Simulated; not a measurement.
ZrO2: alloy series

The reference is ZrO2 in the fluorite structure (space group Fm-3m, No. 225; a = 5.089 Å).

The other end (x = 1) is ZrC$_{2}$ in the fluorite structure (space group Fm-3m, No. 225; a hypothetical phase, not in the database extracts checked): 12.73 Å³/atom, gap zero; this end may not be an ambient phase.

C replaces a fraction x of O; each row is one arrangement (x, atoms in the cell, starting space group or random), fully relaxed.

Method: r2SCAN (PAW, scalar-relativistic without spin-orbit coupling), earlier PAW set.

Notes on the quantities. mixing energy: to 0.01 eV only: unlike meshes or grids; against an end that may be hypothetical.

```csv
case,mixing energy,shortest interatomic distance
base,–,2.204 Å
"x(C) = 0.25, 12 atoms, P4_2/nmc",+0.30 eV/atom,2.113 Å
"x(C) = 0.25, 12 atoms, I-42d",+0.34 eV/atom,2.179 Å
"x(C) = 0.625, 12 atoms, Pmm2",-0.63 eV/atom,–
"x(C) = 0.667, 9 atoms, Imm2",-0.39 eV/atom,1.487 Å
```

A trial with spin polarisation found a lower state for one case, which could not be relaxed; the values given are those without spin. Each cell is one ordered arrangement of few atoms, which overstates ordering effects compared with a random alloy. Whether these cells are dynamically stable was not tested. The final runs are not spin-polarised. Under x(C) = 0.625, 12 atoms, Pmm2 the cell changed shape so far that it is another structure. This is not the structure that ZrO2 has at room temperature and ambient pressure.
